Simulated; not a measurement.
A computed series for Li2S: response to strain

Consider Li$_{2}$S in the anti-fluorite structure (space group Fm-3m, No. 225).

```xyz
3
Lattice="0.0000 2.8528 2.8528 2.8528 0.0000 2.8528 2.8528 2.8528 0.0000" Properties=species:S:1:pos:R:3 pbc="T T T"
Li     1.4264     1.4264     1.4264
Li     4.2792     4.2792     4.2792
S      0.0000     0.0000     0.0000
```

Cartesian axes are those of the cell as printed.

Strains are applied to the cell and any free atomic positions relax; under biaxial strain the out-of-plane vector relaxes too.

Computed with PBE, PAW, 420 eV (no SOC).

Candidates:
(a) biaxial strain +2.08 %, plane normal [111], relaxed out of plane
(b) biaxial strain +2.50 %, plane normal [111], relaxed out of plane
(c) biaxial strain −1.25 %, plane normal [111], relaxed out of plane
(d) biaxial strain +0.42 %, plane normal [111], relaxed out of plane
(e) biaxial strain −1.67 %, plane normal [111], relaxed out of plane

Task: Order them by out-of-plane strain, lowest first.

Result: (b) biaxial strain +2.50 %, plane normal [111], relaxed out of plane (-1.05 %), (a) biaxial strain +2.08 %, plane normal [111], relaxed out of plane (-0.88 %), (d) biaxial strain +0.42 %, plane normal [111], relaxed out of plane (-0.19 %), (c) biaxial strain −1.25 %, plane normal [111], relaxed out of plane (+0.55 %), (e) biaxial strain −1.67 %, plane normal [111], relaxed out of plane (+0.74 %)

Stability against distortions was not tested.
